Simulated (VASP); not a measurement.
## TiC: energy against volume

TiC (rock salt, Fm-3m, 9.904 Å³/atom and stress up to 0.17 GPa in the relaxed cell, cube axes along x, y and z) under an equal strain ε along all three axes. PBEsol in VASP (plane waves, PAW), 600 eV, 18×18×18 Γ-centred mesh, Methfessel-Paxton smearing 0.10 eV; ions are relaxed, or left where forces stay under 0.02 eV/Å, within the symmetry of each cell.

Here V stands for volume and E for E less E0.

```csv
volume (Å³/atom),E less E0 (meV/atom),pressure (GPa)
9.3217,31.38,17.94
9.4651,17.39,12.97
9.6100,7.62,8.28
9.7564,1.88,3.94
9.9042,0.00,-0.17
10.0535,1.80,-4.03
10.2043,7.14,-7.64
10.3566,15.84,-11.01
10.5104,27.75,-14.17
10.8226,?,?
```

Question: Using the third-order Birch-Murnaghan form, a cubic in V^(-2/3), estimate the missing E at V = 10.8226 from the other rows, showing the fit.

Answer: With u = V^(-2/3) - 0.217, the rows have u = 0.008772, 0.006486, 0.004234, 0.002015, -0.000169, -0.002322, -0.004442, -0.006531, -0.008589. Least squares gives E = 0.011 + 136.90·u + 392018·u² + 4290·u³. Residuals (row less fit): 0.000, -0.002, 0.001, 0.001, 0.001, -0.007, 0.002, 0.003, -0.002; standard error 0.004 (degrees of freedom: 5). Its minimum lies at u = -0.000175, so V0 = (0.216825)^(-3/2) = 9.905. There d²E/du² = 784000 and d³E/du³ = 25740, so B0 = (4/9) × 9.905^(-7/3) × 784000 × 0.160218 = 265 GPa (the last factor turns the table's units into GPa), and B0' = 4 + (2/3) × 0.216825 × (25740)/784000 = 4.0. B0' rests on the cubic coefficient alone and has a standard error well below 0.1 from these residuals. At the withheld row, u = -0.012617, so E = 0.011 + 136.90 × (-0.012617) + 392018 × (-0.012617)² + 4290 × (-0.012617)³ = 60.680 meV/atom. The calculation gives 60.69 meV/atom, 0.010 meV/atom above the prediction (0.0 % of the range of E in the table). The row lies outside the fitted rows, so this is an extrapolation. The scatter of the fitted rows lies at the last printed digit.

In a metal these values are sensitive to mesh and smearing; energies are taken to zero smearing, stresses follow the free energy. The runs aren't spin-polarised. Other structures, which can take over under pressure, weren't tried. The same form fitted to the pressure column gives B0' = 4.0; series where the two differ by over 0.4 aren't shown. Rows are the converged runs of the series near zero and its far end, less any whose ions stayed unrelaxed beside relaxed ones; series whose fitted rows scatter by over a few per cent of the range, as at a crossing or softening among them, aren't shown in this form.
